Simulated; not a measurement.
A (111) superlattice of 11 double layers of GaP and 7 of InP (both in the zinc blende type), in-plane lattice that of GaP; the cell holds Ga11P18In7. The layers are 35.0 Å (GaP) and 25.2 Å (InP) thick, and the averaged potential energy of an electron has a slope of +0.9 MV/cm × e in GaP.

Calculation: PBE (plane waves to 420 eV, PAW). Scalar-relativistic, without spin–orbit coupling. Its k-point mesh 9×9×1, Fermi–Dirac width 0.01 eV.

### Question
What slope does periodicity ask of InP, and what drop builds up across GaP?

### Answer
The potential must return over a period, so the slope in InP is −(+0.9) × 35.0 / 25.2 = -1.2 MV/cm × e if the steps at the two interfaces cancel; the supercell shows -1.1. The drop across GaP is 0.32 eV.
